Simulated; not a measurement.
# PBE against PBEsol: AlAs, 4 layers

Consider AlAs in the wurtzite structure (space group P6_3mc, No. 186; a = 4.041 Å, c = 6.644 Å; a model cell, its experimental status unchecked). Axes: x lies along a and z along c of the hexagonal cell.

(Cell as relaxed with PBE.)

Levels (PAW): PBE (420 eV, scalar-relativistic without spin-orbit coupling); PBEsol (420 eV, no spin-orbit coupling).

Each level relaxes its own structure.

```
base                        PBE      PBEsol
-------------------  ----------  ----------
volume per atom        23.49 Å³    22.84 Å³
lattice parameter a  7.637 bohr  7.565 bohr
band gap                1.70 eV     1.64 eV
```

Now apply this change: a free-standing slab of 4 layers (16 atoms, 4 a layer) is cut normal to the y axis, with 15 Å of vacuum and the in-plane cell held at bulk.

```json
[
 {"quantity": "smallest direct gap", "PBE": "1.62 eV", "PBEsol": "?"},
 {"quantity": "band gap", "PBE": "1.49 eV", "PBEsol": "?"},
 {"quantity": "valence-band top at Γ (three highest levels, from the VBM)", "PBE": "0.00, -0.17, -0.18 eV", "PBEsol": "?"}
]
```

Predict the PBEsol column.


- smallest direct gap, PBEsol: 1.57 eV
- band gap, PBEsol: 1.41 eV
- valence-band top at Γ (three highest levels, from the VBM), PBEsol: 0.00, -0.17, -0.19 eV

PBE's smallest direct gap lies 0.043 eV above PBEsol's; PBE's band gap lies 0.08 eV above PBEsol's. Neither level is exact; PBEsol is the comparison here, not a measurement.

Stability against distortions was not tested. This is not the structure that AlAs has at room temperature and ambient pressure.
